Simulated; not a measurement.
Related cells compared by their band gap.

Cell A: LiF (P6₃/mmc), 4 atoms in the cell; this is a structure built by hand that this text hasn't matched to a measured one, k-point mesh 12×12×8 on the run's own vectors.
```
CELL_PARAMETERS angstrom
      3.32922     0.00000     0.00000
     -1.66461     2.88319     0.00000
      0.00000     0.00000     4.09471
ATOMIC_POSITIONS crystal
  Li 0.33333 0.66667 0.75000
  F  0.66667 0.33333 0.75000
  F  0.33333 0.66667 0.25000
  Li 0.66667 0.33333 0.25000
```

Cell B: LiF (zinc blende, F-43m), 2 atoms in the cell; this is a structure built by hand that this text hasn't matched to a measured one, k-point mesh 14×14×14 on the run's own vectors.
```
CELL_PARAMETERS angstrom
      0.00000     2.18131     2.18131
      2.18131     0.00000     2.18131
      2.18131     2.18131     0.00000
ATOMIC_POSITIONS crystal
  Li 0.00000 0.00000 0.00000
  F  0.25000 0.25000 0.25000
```

Cell C: LiF (rock salt, Fm-3m), 2 atoms in the cell, k-point mesh 14×14×14 on the run's own vectors.
```yaml
crystal:
  lattice:
    - [0.00000, 2.03342, 2.03342]
    - [2.03342, 0.00000, 2.03342]
    - [2.03342, 2.03342, 0.00000]
  atoms:
    - { symbol: Li, position: [0.00000, 0.00000, 0.00000] }
    - { symbol: F, position: [0.50000, 0.50000, 0.50000] }
```

Computed with an electronic-structure code (plane waves, PAW), its PAW set soft_1, cutoff 420 eV, 500 eV for r2SCAN. The structures are at rest with PBE; other levels are single points on them. HSE06 runs on coarser k-point meshes, its gaps mended by the PBE difference between the two meshes. Neutral cells; Fermi-Dirac smearing of at most 0.05 eV in the solids, energies taken to zero width. The lattices are those relaxed with PBE, so at other levels the solids can be strained, which adds to the spread. A dispersion term ran beside these levels; it doesn't touch the electrons. Gaps are highest filled to lowest empty Kohn-Sham level on the run's k-point mesh, states of defects and surfaces included; edges off the mesh make the true gap smaller, and under 0.08 eV counts as none.

**Question.** Predict the band gap (eV) of each cell with HSE06.

**Answer.** 
```json
[
 {"system": "A", "HSE06": "9.68"},
 {"system": "B", "HSE06": "9.81"},
 {"system": "C", "HSE06": "11.13"}
]
```

With HSE06 the value is lowest for A and highest for C.

**Question.** How do the other levels compare?

**Answer.** 
| system | PBE | r2SCAN |
|---|---|---|
| A | 7.54 (direct) | 8.25 (direct) |
| B | 7.66 (direct) | 8.38 (direct) |
| C | 8.84 (direct) | 9.80 (direct) |

With PBE the value is lowest for A and highest for C. With r2SCAN the value is lowest for A and highest for C.

The program is a first-principles code.
